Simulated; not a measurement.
A computed series for Cr2As: response to strain

Consider Cr2As (space group P4/nmm, No. 129; a = 3.499 Å, c = 6.221 Å; ferrimagnetic). Axes: x, y, z lie along a, b, c of the conventional cell.

Strains are applied to the cell and any free atomic positions relax; under biaxial strain the out-of-plane vector relaxes too.

Computed with PBEsol (PAW, no spin-orbit coupling).

Notes on the quantities. pressure: mean of the normal stresses, compression positive.

```json
[
 {"case": "base", "pressure": "0.0 GPa", "largest site moment": "1.30 μB", "volume per atom": "12.70 Å³"},
 {"case": "biaxial strain −2.33 %, plane normal [001], relaxed out of plane", "pressure": "?", "largest site moment": "?", "volume per atom": "?"},
 {"case": "biaxial strain +3.10 %, plane normal [001], relaxed out of plane", "pressure": "-6.0 GPa", "largest site moment": "1.43 μB", "volume per atom": "13.25 Å³"},
 {"case": "isotropic strain −4.67 %", "pressure": "38.9 GPa", "largest site moment": "0.81 μB", "volume per atom": "11.00 Å³"}
]
```

### Question
Complete the table.

### Answer

- biaxial strain −2.33 %, plane normal [001], relaxed out of plane, pressure: 6.4 GPa
- biaxial strain −2.33 %, plane normal [001], relaxed out of plane, largest site moment: 1.18 μB
- biaxial strain −2.33 %, plane normal [001], relaxed out of plane, volume per atom: 12.28 Å³

The magnetic state is the one reached from the starting moments; the real material's order can differ, and small cells can't hold many antiferromagnetic ones. Without a gap, meshes like the base's 13×13×8 leave anisotropic stresses uncertain by several tenths of a GPa, and small strain energies with them. No phonon test of stability was made. Seeded moments were not kept for the base.
